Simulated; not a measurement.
# TlCl: biaxial strain −2.50 %, plane normal [001], relaxed out of plane

The parent structure is TlCl in the CsCl type structure (space group Pm-3m, No. 221; a = 3.9001 Å). Axes: x, y, z lie along the cube axes.

Now apply this change: compressive biaxial strain of 2.50 % in the plane normal to [001], as in epitaxy on a mismatched substrate; the out-of-plane cell vector and the atoms relax.

Calculations: PBE (PAW, no spin-orbit coupling). Settings: 9×9×9 k-points, 0.05 eV Fermi–Dirac smearing.

```json
[
 {"quantity": "volume per atom", "base": "29.66 Å³", "changed": "28.70 Å³", "shift": "-0.96 Å³"},
 {"quantity": "space group", "base": "Pm-3m (No. 221)", "changed": "P4/mmm (No. 123)", "shift": "–"},
 {"quantity": "shortest interatomic distance", "base": "6.383 bohr", "changed": "6.316 bohr", "shift": "-0.067 bohr"},
 {"quantity": "energy relative to the base (free energy F)", "base": "0 meV/atom", "changed": "+5.2 meV/atom", "shift": "+5.2 meV/atom"},
 {"quantity": "pressure (mean of the normal stresses, compression positive)", "base": "0.00 GPa", "changed": "0.77 GPa", "shift": "+0.775 GPa"},
 {"quantity": "band gap", "base": "2.20 eV", "changed": "1.97 eV", "shift": "-0.23 eV"},
 {"quantity": "gap character", "base": "–", "changed": "indirect, Z → X", "shift": "–"},
 {"quantity": "smallest direct gap", "base": "2.20 eV", "changed": "2.05 eV", "shift": "-0.15 eV"},
 {"quantity": "valley order (the lowest conduction-band minima on the path, energy above the VBM, named in the base's zone)", "base": "X along ⟨100⟩ 2.20 eV; R along ⟨111⟩ 2.72 eV", "changed": "X along [010] 1.97 eV; X along [001] 2.26 eV; R along [111] 2.46 eV", "shift": "–"},
 {"quantity": "out-of-plane strain", "base": "–", "changed": "+1.79 %", "shift": "–"},
 {"quantity": "ratio −ε⊥/ε∥", "base": "–", "changed": "0.72", "shift": "–"},
 {"quantity": "mean in-plane stress (compression positive)", "base": "–", "changed": "+1.2 GPa", "shift": "–"}
]
```

Spin-orbit coupling, missing from the scalar runs, can matter with Tl. Whether these cells are dynamically stable was not tested. Labels are those of the standard path for the cell's own space group.
